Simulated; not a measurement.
TiC: response to strain

Base system: TiC in the rock salt structure (space group Fm-3m, No. 225; relaxed with 0.1 eV smearing).

```
CELL_PARAMETERS angstrom
      0.00000     2.16392     2.16392
      2.16392     0.00000     2.16392
      2.16392     2.16392     0.00000
ATOMIC_POSITIONS crystal
  Ti 0.00000 0.00000 0.00000
  C  0.50000 0.50000 0.50000
```

Cartesian axes are those of the cell as printed.

Strains are applied to the cell and any free atomic positions relax; under biaxial strain the out-of-plane vector relaxes too.

All numbers come from r2SCAN, spin-orbit coupling left out.

Candidates:
(a) biaxial strain +0.50 %, plane normal [001], relaxed out of plane
(b) biaxial strain +2.00 %, plane normal [001], relaxed out of plane
(c) biaxial strain +2.50 %, plane normal [001], relaxed out of plane
(d) biaxial strain +1.50 %, plane normal [001], relaxed out of plane
(e) biaxial strain +3.00 %, plane normal [001], relaxed out of plane

Notes on the quantities. energy relative to the base: free energy F.

### Question
Order them by energy relative to the base, lowest first.

### Answer
(a) biaxial strain +0.50 %, plane normal [001], relaxed out of plane (+0.9 meV/atom), (d) biaxial strain +1.50 %, plane normal [001], relaxed out of plane (+8.0 meV/atom), (b) biaxial strain +2.00 %, plane normal [001], relaxed out of plane (+14 meV/atom), (c) biaxial strain +2.50 %, plane normal [001], relaxed out of plane (+22 meV/atom), (e) biaxial strain +3.00 %, plane normal [001], relaxed out of plane (+31 meV/atom)

Stability against distortions was not tested. The final runs are not spin-polarised.
